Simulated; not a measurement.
Start of a relaxation of a bare Ni wire along [110], 9 atoms a period:

```yaml
crystal:
  lattice:
    - [16.00000, 0.00000, 0.00000]
    - [0.00000, 18.50000, 0.00000]
    - [0.00000, 0.00000, 2.48902]
  atoms:
    - { symbol: Ni, position: [0.34444, 0.50000, 0.00000], spin: 1.1 }
    - { symbol: Ni, position: [0.42222, 0.40486, 0.50000], spin: 1.1 }
    - { symbol: Ni, position: [0.42222, 0.59514, 0.50000], spin: 1.1 }
    - { symbol: Ni, position: [0.50000, 0.30973, 0.00000], spin: 1.1 }
    - { symbol: Ni, position: [0.50000, 0.50000, 0.00000], spin: 1.1 }
    - { symbol: Ni, position: [0.50000, 0.69027, 0.00000], spin: 1.1 }
    - { symbol: Ni, position: [0.57778, 0.40486, 0.50000], spin: 1.1 }
    - { symbol: Ni, position: [0.57778, 0.59514, 0.50000], spin: 1.1 }
    - { symbol: Ni, position: [0.65556, 0.50000, 0.00000], spin: 1.1 }
```

All values below come from PBE (plane waves to 420 eV, PAW). Mesh 1×1×26. Collinear spin, started with parallel moments. Periodic along z alone, with about 11 Å of vacuum beside it. An idealised model, cut from the bulk lattice. No Hubbard term is applied. Fermi–Dirac width 0.05 eV. Atoms and the period are free.

Problem. What does it relax into, and how much energy is released?

Solution. The free energy falls by 0.378 eV a period.

```yaml
crystal:
  lattice:
    - [16.00000, 0.00000, 0.00000]
    - [0.00000, 18.50000, 0.00000]
    - [0.00000, 0.00000, 2.42095]
  atoms:
    - { symbol: Ni, position: [0.34750, 0.50000, 0.00000] }
    - { symbol: Ni, position: [0.41989, 0.40676, 0.50000] }
    - { symbol: Ni, position: [0.41989, 0.59324, 0.50000] }
    - { symbol: Ni, position: [0.50000, 0.32044, 0.00000] }
    - { symbol: Ni, position: [0.50000, 0.50000, 0.00000] }
    - { symbol: Ni, position: [0.50000, 0.67956, 0.00000] }
    - { symbol: Ni, position: [0.58011, 0.40676, 0.50000] }
    - { symbol: Ni, position: [0.58011, 0.59324, 0.50000] }
    - { symbol: Ni, position: [0.65250, 0.50000, 0.00000] }
```
